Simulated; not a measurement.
## A computed series for Ag3SI: pressure series

The reference is Ag3SI in the anti-perovskite structure (space group Pm-3m, No. 221).

```cif
data_Ag3IS
_chemical_formula_sum 'Ag3 S1 I1'
_space_group_name_H-M_alt 'Pm-3m'
_space_group_IT_number 221
_space_group_name_Hall '-P 4 2 3'
_cell_length_a 4.86867
_cell_length_b 4.86867
_cell_length_c 4.86867
_cell_angle_alpha 90.000
_cell_angle_beta 90.000
_cell_angle_gamma 90.000
loop_
_atom_site_label
_atom_site_type_symbol
_atom_site_symmetry_multiplicity
_atom_site_Wyckoff_symbol
_atom_site_fract_x
_atom_site_fract_y
_atom_site_fract_z
_atom_site_occupancy
Ag1 Ag 3 c 0.00000 0.50000 0.50000 1
S1 S 1 b 0.50000 0.50000 0.50000 1
I1 I 1 a 0.00000 0.00000 0.00000 1
```

Cell and atoms are relaxed at each pressure.

Computed with PBEsol, scalar-relativistic without spin-orbit coupling.

Computed cases, in order: pressure −2 GPa; pressure −1 GPa; 0 GPa (base); pressure 0.3 GPa; pressure 0.7 GPa; pressure 1.5 GPa; pressure 3 GPa; pressure 5 GPa; pressure 7.5 GPa; pressure 10 GPa.

Problem. Between which two neighbouring cases does the gap turn between direct and indirect?

Solution. Between pressure 1.5 GPa (0.78 eV, indirect, M → Γ) and pressure 3 GPa (0.80 eV, direct at M). The whole series: pressure −2 GPa: 0.62 eV, indirect, M → Γ; pressure −1 GPa: 0.67 eV, indirect, M → Γ; 0 GPa (base): 0.71 eV, indirect, M → Γ; pressure 0.3 GPa: 0.73 eV, indirect, M → Γ; pressure 0.7 GPa: 0.75 eV, indirect, M → Γ; pressure 1.5 GPa: 0.78 eV, indirect, M → Γ; pressure 3 GPa: 0.80 eV, direct at M; pressure 5 GPa: 0.76 eV, direct at M; pressure 7.5 GPa: 0.70 eV, direct at M; pressure 10 GPa: 0.65 eV, direct at M.

With I present, leaving out spin-orbit coupling can change the band edges. Load acts through the strain it causes; cell and atoms are relaxed under it. Whether these cells are dynamically stable was not tested. No other phases were tried under pressure.
